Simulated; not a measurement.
The program is run on Ge2Pt (Pnnm, 6 atoms in the cell), and the run fails. The aim is a self-consistent single point with DFT, PBEsol, plane waves, default PAW files made with PBE.

Input:

Input:
```yaml
crystal:
  lattice:
    - [5.77900000, 0.00000000, 0.00000000]
    - [0.00000000, 6.19700000, 0.00000000]
    - [0.00000000, 0.00000000, 2.91400000]
  atoms:
    - { symbol: Pt, position: [0.00000000, 0.00000000, 0.00000000] }
    - { symbol: Pt, position: [0.50000000, 0.50000000, 0.50000000] }
    - { symbol: Ge, position: [0.17000000, 0.62500000, 0.00000000] }
    - { symbol: Ge, position: [0.83000000, 0.37500000, 0.00000000] }
    - { symbol: Ge, position: [0.33000000, 0.12500000, 0.50000000] }
    - { symbol: Ge, position: [0.67000000, 0.87500000, 0.50000000] }
kpoints:
  mp_grid: { grid: [5, 5, 10] }
hamiltonian:
  xc: hse
  pseudopotentials: { kind: paw }
scf:
  occupations: { method: methfessel_paxton, width: 0.05 }
output:
  forces: true
  eigenvalues: true
  stress: true
```

Log, with long lists cut:

```
Error: YAML parse error: error: line 16 column 7: hamiltonian.xc: unknown variant `hse`, expected one of `lda`, `lda-pw`, `pw92`, `pbe`, `pbesol`, `rpbe`, `revpbe`, `blyp`, `pbe0`, `revpbe0`, `b3lyp`, `b3lyp5`, `hse06`, `wpbeh`, `hiss`, `lc_wpbe`, `cam_b3lyp`, `hf`, `r2scan`, `r2scanh`, `r2scan0`, `r2scan50`
  --> <input>:16:7
   |
14 |   mp_grid: { grid: [5, 5, 10] }
15 | hamiltonian:
16 |   xc: hse
   |       ^ hamiltonian.xc: unknown variant `hse`, expected one of `lda`, `lda-pw`, `pw92`, `pbe`, `pbesol`, `rpbe`, `revpbe`, `blyp`, `pbe0`, `revpbe0`, [...]
17 |   pseudopotentials: { kind: paw }
18 | scf:
   |
```

Q: From the messages shown, name the fault and mend the input.

A: The fault is a value that the program does not know. The key takes a closed list of words, and names differ between codes. To fix it, use one of the words that the key accepts. The program stopped before any SCF iteration.

The sound input it was made from differs as follows (other fixes are possible):
```diff
-  xc: hse
+  xc: pbesol
```

With that input, the run converged in 7 iterations: free energy E − TS (on the zero of these files) -41783.8906 eV; Fermi level (on the code's own zero) 14.41 eV; pressure 0.88 GPa; largest force (vector length) 0.264 eV/Å (DFT, PBEsol, plane waves, default PAW files made with PBE).

On the sound input: the starting cell comes from a database of published, mostly measured structures (it also holds non-ambient and calculated ones), without a prior relaxation at this level. Spin polarisation is off. The program's pressure includes its estimate of the finite-basis (Pulay) stress.
